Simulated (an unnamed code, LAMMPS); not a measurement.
Liquid Al, 864 atoms, one frame of classical dynamics at 1000 K, cell scaled from the potential's lattice parameter to the PBE one and held. Cell 25.21 × 25.21 × 25.21 Å, Al864, 864 atoms. Prepared with LAMMPS with Mendelev's EAM (Al_mm.eam.fs): 30 ps at 1000 K at fixed volume, last frame. 

Basis: localised support functions (accuracy medium) on a full density matrix. k-points: zone centre alone; occupations: Fermi-Dirac, 0.10 eV; spin polarisation not allowed. Spin-orbit coupling is left out.

Problem. What energy and bonding does the unnamed code with PBE, support functions at accuracy medium on the grid of 420 eV give?

Solution. 
- energy of this one frame (with the electrons' smearing term) over the static perfect crystal, per atom = 0.309 eV/atom
- coordination (neighbours within 3.014 Å) = 0.2 % 2-fold, 1.3 % 3-fold, 4.6 % 4-fold, 14.6 % 5-fold, 27.3 % 6-fold, 28.4 % 7-fold, 17.4 % 8-fold, 5.4 % 9-fold, 0.7 % 10-fold, 0.1 % 11-fold
- Al-Al bonds, mean ± spread = 2.753 ± 0.170 Å
- bond angles, mean ± spread = 99.3° ± 32.3°
- pressure (static part) = 2.40 GPa
